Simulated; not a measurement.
Step 2 of the relaxation of Ge vacancy + O interstitial in germanium, charge 0: positions (Å) and forces (eV/Å). All values below come from PBE, PAW (plane waves to 420 eV). 2×2×2 shifted k-points, no spin polarisation. The relaxation began from host sites, with small random moves. Other starts of this defect can end lower.

```
64
Lattice="11.5200 0.0000 0.0000 0.0000 11.5200 0.0000 0.0000 0.0000 11.5200" Properties=species:S:1:pos:R:3:forces:R:3 pbc="T T T"
Ge    -0.0037     2.8304     2.8366   -0.0734   -0.0220   -0.0314
Ge     1.4462     1.3361     1.3648   -0.1181   -0.7179   -0.7725
Ge     1.4466     4.3048     4.3053    0.0151   -0.0761   -0.0683
Ge     2.8839    -0.0112     2.8802    0.0238   -0.0377    0.0094
Ge     2.8707     2.8677     0.0054    0.0229   -0.0121   -0.0687
Ge     4.3154     1.4402     4.3215   -0.0077    0.0655   -0.0128
Ge     4.3165     4.3159     1.4376   -0.0107   -0.0024    0.0554
Ge     0.0005     0.0003     5.7611   -0.0022   -0.0087   -0.0023
Ge     0.0100     2.8664     8.6590    0.0110   -0.0201    0.0174
Ge     1.4383     1.4381     7.2009    0.0250    0.0129    0.0107
Ge     1.4466     4.3202    10.0820   -0.0100    0.0012    0.0129
Ge     2.8820     0.0035     8.6441   -0.0013    0.0511    0.0179
Ge     2.8805     2.8763     5.7633    0.0031    0.0184   -0.0118
Ge     4.3135     1.4363    10.0879    0.0574    0.0597   -0.0616
Ge     4.3208     4.3206     7.2036   -0.0107   -0.0109   -0.0045
Ge     0.0020     5.7579     0.0018   -0.0054    0.0037   -0.0108
Ge     0.0113     8.6559     2.8720    0.0404   -0.0454    0.0261
Ge     1.4406     7.1978     1.4419    0.0073    0.0019    0.0122
Ge     1.4466    10.0789     4.3264   -0.0145    0.0021    0.0060
Ge     2.8845     5.7562     2.8749   -0.0171   -0.0078    0.0240
Ge     2.8833     8.6419     0.0112    0.0546   -0.0537    0.0694
Ge     4.3197     7.1950     4.3218    0.0070    0.0079   -0.0145
Ge     4.3199    10.0833     1.4362    0.0725   -0.0613    0.0736
Ge    -0.0021     5.7609     5.7605    0.0116   -0.0155   -0.0030
Ge    -0.0018     8.6847     8.6893   -0.0299    0.0766    0.0578
Ge     1.4444     7.2151     7.2155    0.0205    0.0666    0.0786
Ge     1.4692    10.1592    10.1789   -0.2447    0.7651    0.6726
Ge     2.8815     5.7627     8.6450    0.0086    0.0024   -0.0263
Ge     2.8842     8.6392     5.7619   -0.0040   -0.0211    0.0224
Ge     4.3176     7.2020    10.0776    0.0007    0.0234   -0.0268
Ge     4.3184    10.0763     7.1999   -0.0005   -0.0261    0.0187
Ge     5.7606     0.0006    -0.0010    0.0191    0.0028    0.0153
Ge     5.7553     2.8829     2.8828    0.0142   -0.0281   -0.0042
Ge     7.1957     1.4433     1.4405    0.0116    0.0145    0.0201
Ge     7.1992     4.3187     4.3242    0.0043   -0.0026   -0.0252
Ge     8.6535     0.0004     2.8653    0.0014    0.0348   -0.0010
Ge     8.6561     2.8656    -0.0006    0.0196   -0.0251    0.0285
Ge    10.0748     1.4372     4.3224    0.0265   -0.0160   -0.0273
Ge    10.0775     4.3188     1.4386    0.0107   -0.0142    0.0140
Ge     5.7647     0.0039     5.7617    0.0140   -0.0184    0.0099
Ge     5.7593     2.8722     8.6466    0.0011    0.0146    0.0110
Ge     7.2038     1.4444     7.2086    0.0127    0.0560    0.0227
Ge     7.2023     4.3142    10.0737   -0.0071   -0.0052   -0.0470
Ge     8.6629     0.0117     8.6694    0.0404   -0.0041    0.0168
Ge     8.6432     2.8763     5.7626   -0.0055    0.0056    0.0218
Ge    10.1437     1.4055    10.1375    0.0346   -0.1258    0.0568
Ge    10.0742     4.3124     7.2071   -0.0341   -0.0024    0.0104
Ge     5.7644     5.7619     0.0012    0.0263   -0.0168   -0.0228
Ge     5.7599     8.6417     2.8783    0.0257    0.0085   -0.0061
Ge     7.2069     7.2064     1.4436   -0.0101    0.0160    0.0851
Ge     7.2010    10.0753     4.3198    0.0096   -0.0761   -0.0244
Ge     8.6427     5.7605     2.8817    0.0059    0.0009   -0.0158
Ge     8.6620     8.6607     0.0021    0.0285    0.0224    0.0067
Ge    10.0684     7.2072     4.3200   -0.0157    0.0188   -0.0214
Ge    10.1276    10.1100     1.4264    0.0569    0.1167   -0.1896
Ge     5.7647     5.7590     5.7628   -0.0150    0.0048    0.0137
Ge     5.7611     8.6454     8.6440   -0.0007   -0.0092    0.0115
Ge     7.1971     7.2010     7.2057    0.0208    0.0105   -0.0108
Ge     7.2040    10.0838    10.0828   -0.0036   -0.0119   -0.0203
Ge     8.6434     5.7576     8.6426    0.0077    0.0127    0.0129
Ge     8.6443     8.6455     5.7674   -0.0090    0.0133    0.0083
Ge    10.0789     7.2010    10.0850    0.0117   -0.0072   -0.0007
Ge    10.0790    10.0908     7.2095    0.0026   -0.0221    0.0117
O      0.7007    -0.0251     0.0361   -0.1308    0.0129   -0.0310
```

The cell's energy here lies 0.22 eV above the relaxed end, reached after 6 steps.
